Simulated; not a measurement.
The parent structure is Li2S in the anti-fluorite structure (space group Fm-3m, No. 225).

```
CELL_PARAMETERS angstrom
      0.00000     2.85283     2.85283
      2.85283     0.00000     2.85283
      2.85283     2.85283     0.00000
ATOMIC_POSITIONS crystal
  Li 0.25000 0.25000 0.25000
  Li 0.75000 0.75000 0.75000
  S  0.00000 0.00000 0.00000
```

Cartesian axes are those of the cell as printed.

Computed with DFT with PBE, PAW potentials and a 420 eV plane-wave cutoff, spin-orbit coupling left out.

One thing is altered: the cell is stretched by 2.00 % along z with no lateral relaxation, atoms relaxed at fixed cell.

Problem. Predict the stress tensor and what it implies for the stiffness.

Solution. Stress of the strained cell less that of the base (GPa, compression positive):
```
  -0.35    0.00    0.00
   0.00   -0.35    0.00
   0.00    0.00   -1.64
```

Then −Δσ_ii/ε with ε = 0.0200 gives secant stiffness values (nonlinear terms included at this strain): C33 ≈ 82 GPa, C13 ≈ 17 GPa and C23 ≈ 17 GPa.

Whether these cells are dynamically stable was not tested.
